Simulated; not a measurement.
## A computed series for SiC: thickness series

Start from SiC in the zinc blende structure (space group F-43m, No. 216; a = 4.356 Å). Axes: x, y, z lie along the cube axes.

Free-standing slabs (2 atom(s) a layer) normal to [110] with 15 Å of vacuum; in-plane cell held at bulk, atoms relaxed from the bulk cut with its symmetry kept, so no symmetry-breaking surface reconstruction is included.

The values are results of r2SCAN, spin-orbit coupling left out, not measurements.

For the base:

* **Band gap**: 1.71 eV

The aim is a band gap between 0.68 eV and 0.73 eV. Which of these changes reaches it?
A. 2 layers
B. 6 layers
C. 3 layers
D. 1 layer

B, 6 layers. It gives 0.71 eV; 1 layer gives 0.16 eV; 3 layers gives zero; 2 layers gives 2.60 eV. Changes not listed may reach it too

No phonon test of stability was made. The final runs are not spin-polarised. A zero or small gap of SiC can be the functional's error rather than a property of the material.
